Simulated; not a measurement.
Consider the energy of the reaction as written. Reaction: 2 cell B → cell A. The sign is products less reactants.

Cell A: a slab of Bi2Se3 (R-3m) cut along (0001), 10 atoms, hexagonal cell of 4.14 Å (14.9 Å²), symmetry P-3m1, 16.5 Å thick under 16 Å of vacuum, in-plane vectors held at the crystal's; planes from bottom to top: Se | Bi | Se | Bi | Se × 2 | Bi | Se | Bi | Se, in two layers with no bond between them; all atoms within 0.5 Å of the crystal's sites, so no reconstruction; spin state with PBE: run without spin, k-point mesh 8×8×1.
```
Bi2Se3
1.0
    4.14395     0.00000     0.00000
   -2.07197     3.58876     0.00000
    0.00000     0.00000    32.17813
Bi Se
4 6
Direct
  0.66667   0.33333   0.41238
  0.66667   0.33333   0.58762
  0.33333   0.66667   0.70730
  0.00000   0.00000   0.29270
  0.00000   0.00000   0.64733
  0.33333   0.66667   0.53868
  0.00000   0.00000   0.46132
  0.66667   0.33333   0.75603
  0.33333   0.66667   0.35267
  0.66667   0.33333   0.24397
```

Cell B: a slab of Bi2Se3 (R-3m) cut along (0001), 5 atoms, hexagonal cell of 4.14 Å (14.9 Å²), symmetry P-3m1, 7.0 Å thick under 16 Å of vacuum, in-plane vectors held at the crystal's; planes from bottom to top: Se | Bi | Se | Bi | Se; all atoms within 0.5 Å of the crystal's sites, so no reconstruction; spin state with PBE: run without spin, k-point mesh 8×8×1.
```yaml
crystal:
  lattice:
    - [4.14395, 0.00000, 0.00000]
    - [-2.07197, 3.58876, 0.00000]
    - [0.00000, 0.00000, 22.69338]
  atoms:
    - { symbol: Bi, position: [0.66667, 0.33333, 0.58504] }
    - { symbol: Bi, position: [0.00000, 0.00000, 0.41496] }
    - { symbol: Se, position: [0.00000, 0.00000, 0.65424] }
    - { symbol: Se, position: [0.33333, 0.66667, 0.50000] }
    - { symbol: Se, position: [0.66667, 0.33333, 0.34576] }
```

Computed with an electronic-structure code (plane waves, PAW), its PAW set soft_1, cutoff 420 eV, 500 eV for r2SCAN. The structures are at rest with PBE+D3(BJ), within the held lattices; other levels are single points on them. HSE06 runs on coarser k-point meshes, mended by the PBE difference between the two meshes. Neutral cells; Fermi-Dirac smearing of at most 0.05 eV in the solids, energies taken to zero width. The lattices are those relaxed with PBE+D3(BJ), so at other levels the solids can be strained, which adds to the spread. A dispersion term (D3(BJ), or D4 for r2SCAN) was computed beside these levels and is taken off wherever the name lacks it. No zero-point or thermal terms. The structures are the rest points that the relaxations reached, not proven lowest. Spin-orbit coupling is left out. No correction for cell size.

What value does PBE give?

0.06 eV, for 2 cell B → cell A.

What do the other levels give, and how wide is the spread?


| Method | value (eV) | less PBE |
|---|---|---|
| PBE+D3(BJ) | -0.37 | -0.43 |
| r2SCAN | -0.01 | -0.07 |
| r2SCAN+D4 | -0.20 | -0.26 |
| HSE06 | 0.06 | 0.00 |

The levels span 0.43 eV, from PBE+D3(BJ) (-0.37) to PBE (0.06). They disagree on the sign.

The program is an electronic-structure code.
